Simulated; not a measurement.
A 63-atom cell of Se vacancy (broken-bond start) in zinc-blende ZnSe, charge 0, off equilibrium (a step of a relaxation). All values below come from PBE, PAW (plane waves to 420 eV). 2×2×2 shifted k-points, no spin polarisation. The relaxation began from the geometry relaxed at the charge before, with small random moves. Other starts of this defect can end lower.

```
63
Lattice="11.469 0.000 0.000 0.000 0.000 -11.469 0.000 11.469 0.000" Properties=species:S:1:pos:R:3 pbc="T T T"
Zn     0.007    -0.025     0.026
Zn    -0.180     2.613    -3.093
Zn     2.817     2.919    -0.109
Zn     2.887    -0.024    -2.861
Se     1.464     1.401    -4.325
Se     4.277     1.447    -1.440
Se     4.311     4.251    -4.318
Zn    -0.177     5.940     0.247
Zn     0.002     8.609    -2.865
Zn     2.863     8.623    -0.010
Zn     3.064     5.842    -3.037
Se     1.425    10.033    -1.442
Se     1.413     7.144    -4.294
Se     4.310     7.165    -1.406
Se     4.301    10.024    -4.306
Zn    -0.007    -0.029    -5.759
Zn     0.007     2.826    -8.592
Zn     2.853     2.863    -5.773
Zn     2.855     0.011    -8.622
Se     1.429     4.290    -7.187
Se     1.435     1.453   -10.069
Se     4.300     1.423    -7.175
Se     4.275     4.301   -10.064
Zn     0.006     5.718    -5.765
Zn    -0.008     8.602    -8.588
Zn     2.860     8.596    -5.741
Zn     2.883     5.710    -8.592
Se     1.434    10.030    -7.175
Se     1.461     7.171   -10.013
Se     4.302     7.156    -7.163
Se     4.299    10.027   -10.036
Zn     5.714     0.002    -0.001
Zn     5.747     2.824    -2.863
Zn     8.555     2.867    -0.012
Zn     8.580    -0.029    -2.871
Se     7.146     4.294    -1.437
Se     7.165     1.415    -4.313
Se    10.018     1.405    -1.406
Se    10.028     4.306    -4.300
Zn     5.747     5.712     0.024
Zn     5.746     8.603    -2.874
Zn     8.581     8.606     0.004
Zn     8.568     5.716    -2.861
Se     7.149    10.032    -1.429
Se     7.172     7.154    -4.302
Se    10.034     7.158    -1.456
Se    10.036    10.019    -4.307
Zn     5.728    -0.012    -5.740
Zn     5.715     2.861    -8.619
Zn     8.587     2.846    -5.751
Zn     8.595    -0.011    -8.605
Se     7.151     4.285    -7.173
Se     7.160     1.422   -10.035
Se    10.028     1.415    -7.166
Se    10.017     4.257   -10.017
Zn     5.746     5.728    -5.748
Zn     5.729     8.599    -8.597
Zn     8.593     8.594    -5.735
Zn     8.579     5.723    -8.585
Se     7.163    10.026    -7.175
Se     7.165     7.159   -10.030
Se    10.037     7.158    -7.165
Se    10.028    10.019   -10.032
```

Q: Which atoms (counted from 1) feel the largest forces, and how much energy is released by the end of this relaxation?

A: 
| atom | Fx | Fy | Fz | size (eV/Å) |
|---|---|---|---|---|
| Zn3 | -0.51 | 0.55 | -0.32 | 0.82 |
| Zn11 | -0.36 | -0.13 | 0.45 | 0.59 |
| Zn8 | 0.05 | -0.40 | -0.39 | 0.56 |
| Zn2 | 0.11 | 0.33 | 0.43 | 0.56 |
| Se6 | 0.19 | -0.24 | -0.05 | 0.31 |
Relaxation lowers the energy by 0.99 eV.
